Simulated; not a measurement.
The complex Zr vacancy + N vacancy in rock-salt ZrN (the Zr site; N 2.30 Å away) and its isolated parts, neutral cells.

These are PBE, PAW (plane waves to 420 eV) values and carry that method's errors. Set-up: 64-site cell; 4×4×4 shifted k-points; not converged in cell size; the relaxation kept the symmetry of the starting site.

| defect | charge | E_f, elements as references (eV) |
|---|---|---|
| Zr vacancy | 0 | 3.00 |
| N vacancy | 0 | 3.19 |
| Zr vacancy + N vacancy | 0 | 6.04 |

Binding energy, the parts less the complex: 3.00 + 3.19 − (6.04) = 0.15 eV, within the error of this cell, so no clear binding.
